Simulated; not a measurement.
**Point defect Se on the P site (broken-bond start) in zinc-blende InP**

These are PBE, PAW (plane waves to 420 eV) values and carry that method's errors. The supercell holds 64 host sites (2×2×2 repeats of a cell of 8 atoms), with a 2×2×2 shifted k-point sampling for the final energies. Sites at the start: the P site; started 0.95 Å off site, one bond broken. Energies of charged states are corrected for periodic images (point charge plus alignment at distant sites). Dielectric constants: PBE linear response of the host. Host gap at this level: 0.44 eV. Finite-size and sampling errors can reach tenths of an eV here. PBE underestimates the host's gap, which shifts levels and can delocalise carriers. Spin–orbit coupling is left out, which matters for these heavy elements. Each state is the lowest found from its start.

Formation energies E_f are given with the Fermi level at the valence-band maximum. Chemical conditions: In-rich (Δμ(P) = -0.49 eV, Δμ(Se) = -1.05 eV, bounded by InSe (P6_3/mmc); only phases computed here count, gases as isolated molecules at 0 K); P-rich (Δμ(P) = 0.00 eV, Δμ(Se) = -0.56 eV, bounded by InSe (P6_3/mmc); only phases computed here count, gases as isolated molecules at 0 K). Reference phases: P: black phosphorus, Se: trigonal Se.

Charges with a result: +1, 0, −1. Others weren't obtained, and one of them could lie lower, also by skipping a charge.

```csv
charge,moment (μB),largest move off a lattice site (Å),image correction with alignment (eV),"E_f, In-rich (eV)","E_f, P-rich (eV)"
+1,not spin-polarised,0.18,0.16,-0.47,-0.48
0*,quenched,0.16,–,–,–
−1*,not spin-polarised,0.15,–,–,–
```

* At this level the carrier isn't localised at the defect: at charge 0 electrons occupy the conduction band; at charge −1 electrons occupy the conduction band. Such a state is shallow or no state of the defect, and this cell gives it no level.

Starting moments that weren't kept: charge 0 began with 1 μB and ended with 0.0.

No other site or start that was run ended lower by more than 0.1 eV.
